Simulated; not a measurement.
**Response to strain in CsPbCl3**

The reference is CsPbCl3 in the cubic perovskite structure (space group Pm-3m, No. 221).

```
CELL_PARAMETERS angstrom
      5.61875     0.00000     0.00000
      0.00000     5.61875     0.00000
      0.00000     0.00000     5.61875
ATOMIC_POSITIONS crystal
  Cs 0.00000 0.00000 0.00000
  Pb 0.50000 0.50000 0.50000
  Cl 0.50000 0.00000 0.50000
  Cl 0.00000 0.50000 0.50000
  Cl 0.50000 0.50000 0.00000
```

Cartesian axes are those of the cell as printed.

Strains are applied to the cell and any free atomic positions relax; under biaxial strain the out-of-plane vector relaxes too.

Computed with PBEsol (plane waves to 420 eV, PAW, scalar-relativistic without spin-orbit coupling).

Notes on the quantities. energy relative to the base: free energy F.

```tsv
biaxial strain, plane normal [111], relaxed out of plane (%)	energy relative to the base (meV/atom)
-2.5	3.1
-2	2.0
-1.5	?
-1	0.5
-0.5	0.1
0	0.0
```

**Question.** Fit ΔE = Aε² + Bε³ (ε in %) to the rows shown and predict the withheld row.

**Answer.** Least squares on the printed values gives A = 0.504 and B = 0.0032 meV/atom (largest residual 0.0 meV/atom); this predicts 1.1 meV/atom, and the run gives 1.1 meV/atom, in agreement.

Whether these cells are dynamically stable was not tested. Many cubic perovskites are stable only at high temperature; tilts and polar distortions were not tested. This is not the structure that CsPbCl3 has at room temperature and ambient pressure.

The program is a code for electronic structure.
